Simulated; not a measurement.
The reference is LiCl in the rock salt structure (space group Fm-3m, No. 225; a = 5.064 Å). Axes: x, y, z lie along the cube axes.

Method: DFT with PBEsol, PAW potentials and a 420 eV plane-wave cutoff, no SOC.

For the base:

| Property | Value |
|---|---|
| Band gap | 6.35 eV |
| Volume per atom | 16.23 Å³ |
| Electron mass | 0.46 mₑ (at Γ) |

Now apply this change: tensile biaxial strain of 0.83 % in the plane normal to [111], as in epitaxy on a mismatched substrate; the out-of-plane cell vector and the atoms relax.

Question: Estimate the effect on the band gap, volume per atom and electron mass.

Answer: The band gap drops by 0.122 eV (6.35 eV → 6.22 eV); the volume per atom rises by 0.20 Å³ (16.23 Å³ → 16.43 Å³); the electron mass remains 0.46 mₑ (at Γ).

Masses are band curvatures over ±0.01 Å⁻¹ around the edge. No phonon test of stability was made.
